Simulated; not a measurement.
β-phase InSe (model structure)

All values below come from PBE (plane waves, PAW).

Cell: relaxed at this level.

For β-phase InSe (model structure), the interlayer binding energy is 0.8 meV/Å² and the layer repeat distance is 9.305 Å. The gap between the layers is 3.934 Å.

Note: the relaxation could raise the start's symmetry but not lower it, so the cell can be a saddle point; the cell has widely spaced layers and the level no dispersion term, so their spacing and the moduli can rest on weak binding.

Spin–orbit coupling is not included.

Static lattice: no zero-point or thermal effects.

The result took roughly 13 core-minutes.

A model structure was made by putting elements into a prototype or built by hand; it is no filed structure, need not be a known phase, and can be a saddle point held by its symmetry.
